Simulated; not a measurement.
Input and output of a relaxation of the atoms for FeAuO2 (R3m, 4 atoms in the cell).

Method: LDA (PW92)+U, default PAW files made with PBE (plane waves).

The change in words: one atom moved by 0.15 angstrom; relax: default → atoms; relax.f_tol: default → 0.03 eV/Å. Reference geometry:
```yaml
crystal:
  lattice:
    - [1.51854, 0.87673, 6.14904]
    - [-1.51854, 0.87673, 6.14904]
    - [0.00000, -1.75346, 6.14904]
  atoms:
    - { symbol: Fe, position: [0.00000, 0.00000, 0.00000], spin: 4.0 }
    - { symbol: Au, position: [0.50000, 0.50000, 0.50000] }
    - { symbol: O, position: [0.38897, 0.38897, 0.38897] }
    - { symbol: O, position: [0.61103, 0.61103, 0.61103] }
```
(The spins are starting values, not results.)

Reference input (self-consistent single point, DFT, LDA (PW92)+U, plane waves, default PAW files made with PBE): basis.ecutwfc = 420 eV; kpoints.mp_grid.grid = 9 9 9; hamiltonian.xc = lda; hamiltonian.pseudopotentials = {kind: paw} (the program's default PAW files); hamiltonian.hubbard.sites = [{species: Fe, l: d, u_eff: 5.3}] eV; magnetization.spin_polarized = true; scf.occupations.method = fermi_dirac; scf.occupations.width = 0.05 eV. This run's input differs from it in these lines:

```diff
@@ -6,3 +6,3 @@
   atoms:
-    - { symbol: Fe, position_ang: [0.000000, 0.000000, 0.000000], spin: 4.0 }
+    - { symbol: Fe, position_ang: [0.000000, 0.000000, 0.149994], spin: 4.0 }
     - { symbol: Au, position_ang: [0.000000, 0.000000, 9.223566] }
@@ -28,2 +28,4 @@
     width: 0.05
+relax:
+  f_tol: 0.03
 output:
```

Output, abridged:

```
   [... SCF lines of the steps left out ...]
relax step   1: F+E_penalty+E_count = -18390.79064378 eV  Δ(F+E_penalty+E_count) = +0.000e0 eV  max|allowed force component| = 2.278e0 eV/Å  Δτ_max = 0.0000 Å  (19 SCF iters, dr2 threshold 2.25e-5 eV, accepted)
relax step   2: F+E_penalty+E_count = -18390.90884690 eV  Δ(F+E_penalty+E_count) = -1.182e-1 eV  max|allowed force component| = 1.223e0 eV/Å  Δτ_max = 0.0530 Å  (7 SCF iters, dr2 threshold 1.00e-4 eV, accepted)
   [... lines left out ...]
relax step   5: F+E_penalty+E_count = -18390.96339346 eV  Δ(F+E_penalty+E_count) = -4.911e-7 eV  max|allowed force component| = 8.832e-2 eV/Å  Δτ_max = 0.0000 Å  (7 SCF iters, accepted)
relax step   6: F+E_penalty+E_count = -18390.96361443 eV  Δ(F+E_penalty+E_count) = -2.210e-4 eV  max|allowed force component| = 4.069e-2 eV/Å  Δτ_max = 0.0055 Å  (6 SCF iters, accepted)
relax step   7: F+E_penalty+E_count = -18390.96368621 eV  Δ(F+E_penalty+E_count) = -7.177e-5 eV  max|allowed force component| = 9.029e-4 eV/Å  Δτ_max = 0.0018 Å  (5 SCF iters, accepted)
the relaxation is at rest under the 6 symmetry operations that the run kept from its start: a minimum is not shown …
Stability not checked: this state was not tested for a lower state beside it, because too few of the mixer's solves of this state at the end of the SCF gave a …
Magnetization: 4.9933 μB (25.9967 up, 21.0033 down)
Absolute magnetization: 4.9933 μB (∫|ρ↑−ρ↓|, with the PAW one-centre terms)
Spin contamination: 0.0064 ħ² per cell (⟨S²⟩ above its minimum at these occupations)
   [... lines left out ...]
Free energy (F): -18390.963686 eV
Fermi energy:    13.478744 eV
Crystal: 4 atoms, lattice volume = 49.119 Å³
preconditioner: auto → Kerker (q_TF=auto, 2.708 Å⁻¹)
spin=Collinear: Kerker preconditioning applied to the charge; magnetization (m = ρ↑ − ρ↓) channel mixes plain (no charge-response kernel on spin).
spin-set hold released at iteration 7 (site moments contracting)
Absolute magnetization: 4.9933 μB (∫|ρ↑−ρ↓|, with the PAW one-centre terms)
Free energy (F): -18390.963686 eV
Fermi energy:    13.478744 eV
   [... lines left out ...]
  atoms:
    - { symbol: Fe, position: [0.002031667606074624, 0.002031667606074624, 0.002031667606074621] }
    - { symbol: Au, position: [0.5020343550081648, 0.5020343550081648, 0.502034355008165] }
    - { symbol: O, position: [0.39121214066036675, 0.39121214066036675, 0.39121214066036675] }
    - { symbol: O, position: [0.6128528567668832, 0.6128528567668832, 0.6128528567668832] }
```

The run converged.  The full log also holds: “iter 6 did not close the SCF: its close was put off for a magnetic moment that had not settled (scf_convergence_deferred on its scf_iter line)”.

Summary of the result:
```
Item                                                      Value
-----------------------------------------------  --------------
Free energy E − TS (on the zero of these files)  -18390.9637 eV
Pressure                                              -4.39 GPa
Size of the cell's spin moment                          4.99 μB
Hubbard energy                                         1.744 eV
SCF solves in the relaxation                                  8
```

The starting cell comes from a database of computed structures (which also holds hypothetical and non-ambient phases and stackings), without a prior relaxation at this level. Its lattice was rescaled by up to half a per cent. For this run, on top of that: one atom moved by 0.15 angstrom. With one magnetic atom in the cell only a parallel order is possible. With U or open f shells several self-consistent states can exist. The relaxation keeps the symmetry of its start, so its end need not be a minimum. The program's pressure includes its estimate of the finite-basis (Pulay) stress. Without the estimate this run gives -5.09 GPa.

These are the values that this program gave, and no reference: magnets with a U can end in a higher state.

Cost on one core of a shared machine: roughly 4 min.

Keys are those of the program.
